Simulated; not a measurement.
GaP under load (space group P6_3mc), r2SCAN with spin-orbit coupling, rigid bands. Condition of this run: uniaxial stress along c of -2.8 GPa (compression positive) (the target of the relaxation). Band gap 1.65 eV, N_c = 7.42e19 cm⁻³ and N_v = 1.21e19 cm⁻³ at 300 K, conductivity masses along z (a = (3.82, 0.00, 0.00) Å; b = (-1.91, 3.31, 0.00) Å; c = (0.00, 0.00, 6.42) Å) of 0.220 mₑ (electrons) and 0.953 mₑ (holes). Take k_BT = 0.02585 eV.

Task: Find the intrinsic carrier density and the intrinsic Fermi level.

Result: n_i = √(N_c N_v) exp(−E_g/2k_BT) = 3.00e19 × exp(−31.91) = 4.1e5 cm⁻³. The level lies (k_BT/2) ln(N_v/N_c) = -23 meV from mid-gap (positive towards the conduction band). Each 0.1 eV added to the gap lowers n_i by a factor of 6.9.

Task: What built-in voltage has an abrupt junction with N_A = 1e16 and N_D = 1e17 cm⁻³, all dopants ionised?

Result: V_bi = E_g/e − (k_BT/e) ln(N_c N_v/(N_A N_D)) = 1.65 − 0.02585 × 13.71 = 1.30 V, for the computed gap.

Task: What thermal injection velocity √(2k_BT/πm) limits a ballistic channel along the direction named?

Result: 1.15e7 cm/s for electrons and 5.51e6 cm/s for holes, a ratio of √(m_h/m_e) = 2.08, for dilute carriers.

Rigid bands with the computed gap; masses take one relaxation time for all states. Geometry: cell and atoms relaxed with PBEsol.
